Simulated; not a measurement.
## CsPbCl3, response to strain

The parent structure is CsPbCl₃ in the cubic perovskite structure (space group Pm-3m, No. 221; a = 5.6188 Å).

Strains are applied to the cell and any free atomic positions relax.

Computed with an electronic-structure code, PBEsol, PAW, cutoff 420 eV, no spin-orbit coupling.

Notes on the quantities. energy relative to the base: free energy F.

| isotropic strain (%) | energy relative to the base (meV/atom) |
|---|---|
| -3 | 25.1 |
| -2.4 | 15.7 |
| -1.8 | 8.6 |
| -1.2 | 3.8 |
| -0.6 | ? |
| 0 | 0.0 |

**Question.** Fit ΔE = Aε² + Bε³ (ε in %) to the rows shown and predict the withheld row.

**Answer.** Least squares on the printed values gives A = 2.48 and B = -0.10 meV/atom (largest residual 0.1 meV/atom); this predicts 0.9 meV/atom, and the run gives 0.9 meV/atom, in agreement.

Stability against distortions was not tested. Many cubic perovskites are stable only at high temperature; tilts and polar distortions were not tested. This is not the structure that CsPbCl3 has at room temperature and ambient pressure.
